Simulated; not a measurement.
DFT, PBE, plane waves, the program's default PAW files: SrClF (from the phase in space group 129, mp-22957) (F2Cl2Sr2), 6 atoms. Basis and mesh were picked for this test and aren't claimed converged.

| Property | Result |
|---|---|
| cell | 4.13, 4.13, 6.98 Å; 90, 90, 90° |
| task | single point |
| k mesh | 4×4×4 |
| hamiltonian.xc | pbe |
| kind of files | paw |
| scf.occupations.method | fermi_dirac |
| scf.occupations.width | 0.05 eV |
| output.forces | true |
| binding of workers (--pin) | off |
| k-point pools (--kpoint-pools) | 1 |
| memory maximum (--max-ram) | 8GiB |
| accuracy | medium (default) |
| basis.precision | auto (default) |
| basis.xc_grid | 2 (default) |
| scf.mixing.algorithm | auto (default) |
| scf.mixing.preconditioner | auto (default) |
| scf.convergence.dr2_threshold | 1.18978e-07 (default) |
| scf.lower_state_search | light (default) |
| k-points after symmetry | 18 |
| bands at the start | 30 |
| electrons | 48 |
| plane waves at Γ | 2327 |
| cutoff (eV) | 420 |
| FFT grid | 30×30×48 |
| symmetry operations | 16 |

One run each.

All on 4 threads. Base settings, kept where nothing else is said: scf.eigensolver.kind = auto (default), scf.eigensolver.mixed_precision = false (default), scf.eigensolver.cushion = auto (default), scf.eigensolver.full_accuracy = false (default), scf.algorithm = auto (default) (scf.eigensolver.max_subspace_factor, scf.eigensolver.real_solve not set). The settings tried:
- scf.eigensolver.kind = davidson, scf.eigensolver.cushion = true
- scf.algorithm = density_mixing
- scf.eigensolver.kind = davidson
- scf.algorithm = direct_min
- scf.eigensolver.kind = davidson, scf.eigensolver.mixed_precision = true
- the base settings
- scf.eigensolver.mixed_precision = true
- scf.eigensolver.kind = davidson, scf.eigensolver.max_subspace_factor = 2
- scf.eigensolver.kind = davidson, scf.eigensolver.max_subspace_factor = 6
- scf.eigensolver.real_solve = false
- scf.eigensolver.full_accuracy = true

Name the extremes by applications of H to a band: fewest, most, and any that don't converge.

Fewest applications of H to a band, with those close behind: scf.eigensolver.real_solve = false (9888); the base settings (10206); scf.algorithm = density_mixing (10206). Most among those that reach the base run's result: scf.algorithm = direct_min (23324). All converged.

| setting | applications of H to a band | SCF iterations (all cycles of the run, searches included) | end |
|---|---|---|---|
| scf.eigensolver.real_solve = false | 9888 | 6 | converged |
| the base settings | 10206 | 7 | converged |
| scf.algorithm = density_mixing | 10206 | 7 | converged |
| scf.eigensolver.kind = davidson, scf.eigensolver.max_subspace_factor = 6 | 12193 | 6 | converged |
| scf.eigensolver.kind = davidson, scf.eigensolver.mixed_precision = true | 12770 | 6 | converged |
| scf.eigensolver.mixed_precision = true | 12770 | 6 | converged |
| scf.eigensolver.kind = davidson, scf.eigensolver.cushion = true | 13027 | 6 | converged |
| scf.eigensolver.kind = davidson | 13085 | 6 | converged |
| scf.eigensolver.kind = davidson, scf.eigensolver.max_subspace_factor = 2 | 14687 | 6 | converged |
| scf.eigensolver.full_accuracy = true | 20246 | 6 | converged |
| scf.algorithm = direct_min | 23324 | 5 | converged |

An iteration's cost differs between solvers, so these counts don't give the time.

Keys are those of the program.
